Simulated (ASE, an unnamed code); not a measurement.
One thermal frame of MgF2 (rutile type), cell Mg32F64, with the crystal as the starting point [in the CHGNet run: it stayed crystalline; mean temperature 784 K (target 770 K); density 2.93 g/cm³, volume +9 % from the start crystal's; mean pressure 0.4 GPa against a target of 0], 770 K, computed in the unnamed code (plane waves, PAW) at several levels on the same positions and k-sampling (Γ only); no spin polarisation or spin-orbit coupling.

Warnings of the HSE06 run: stress exchange threshold loose, stress scf threshold loose. 

The frame comes from MD with CHGNet (ASE). The base level is PBE (cutoff 420 eV), whose static pressure on this k-sampling is -0.9 GPa. On the run's last frame a denser k-mesh moved the forces by 0.001 eV/Å rms, the static pressure by -0.01 GPa and the free energy by 0 meV/atom, which is about how far such values are converged. That check is the base level's; hybrids converge more slowly with the size of the cell. Differences between levels on one k-sampling err less than the absolute values. Cutoffs of the other levels: 500 eV for r2SCAN, the files' default (420 eV for most) otherwise. Volume per atom 11.77 Å³. The PBE gap in the table is the mean over six frames of the run (5.54 to 5.78 eV); the other levels' gaps are for this one frame.

```
level   static pressure less the base's (GPa)  rms force change from the base (eV/Å)  gap at the supercell's Γ (eV)                          cost
------  -------------------------------------  -------------------------------------  -----------------------------  ----------------------------
PBE                                         0                                      0                           5.62                        (base)
r2SCAN                             (withheld)                             (withheld)                           6.45  very roughly 60 core-seconds
HSE06                              (withheld)                             (withheld)                     (withheld)   very roughly 7 core-minutes
```

Problem. Fill in the missing entries.

Solution. 
- r2SCAN, static pressure less the base's (GPa): -4.3
- r2SCAN, rms force change from the base (eV/Å): 0.03
- HSE06, static pressure less the base's (GPa): -3.3
- HSE06, rms force change from the base (eV/Å): 0.06
- HSE06, gap at the supercell's Γ (eV): 7.81

The unnamed code is a first-principles code.
